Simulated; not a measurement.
Consider B2O3 (space group P3_121, No. 152).

```yaml
crystal:
  lattice:
    - [4.34908, 0.00000, 0.00000]
    - [-2.17454, 3.76641, 0.00000]
    - [0.00000, 0.00000, 8.37155]
  atoms:
    - { symbol: B, position: [0.76771, 0.60152, 0.77479] }
    - { symbol: B, position: [0.39848, 0.16618, 0.10813] }
    - { symbol: B, position: [0.83382, 0.23229, 0.44146] }
    - { symbol: B, position: [0.60152, 0.76771, 0.22521] }
    - { symbol: B, position: [0.16618, 0.39848, 0.89187] }
    - { symbol: B, position: [0.23229, 0.83382, 0.55854] }
    - { symbol: O, position: [0.14690, 0.54911, 0.46026] }
    - { symbol: O, position: [0.45089, 0.59779, 0.79360] }
    - { symbol: O, position: [0.40221, 0.85310, 0.12693] }
    - { symbol: O, position: [0.54911, 0.14690, 0.53974] }
    - { symbol: O, position: [0.59779, 0.45089, 0.20640] }
    - { symbol: O, position: [0.85310, 0.40221, 0.87307] }
    - { symbol: O, position: [0.00000, 0.84077, 0.66667] }
    - { symbol: O, position: [0.15923, 0.15923, 0.00000] }
    - { symbol: O, position: [0.84077, 0.00000, 0.33333] }
```

The values are results of PBEsol, no SOC, not measurements.

Base values:

| Property | Value |
|---|---|
| Density | 2.53 g/cm³ |

The change: hydrostatic tension (pressure −1 GPa).

Q: What does the calculation give for the density after the change?

A: The density shrinks by 0.08 g/cm³ to 2.45 g/cm³.

Load acts through the strain it causes; cell and atoms are relaxed under it. No phonon test of stability was made.
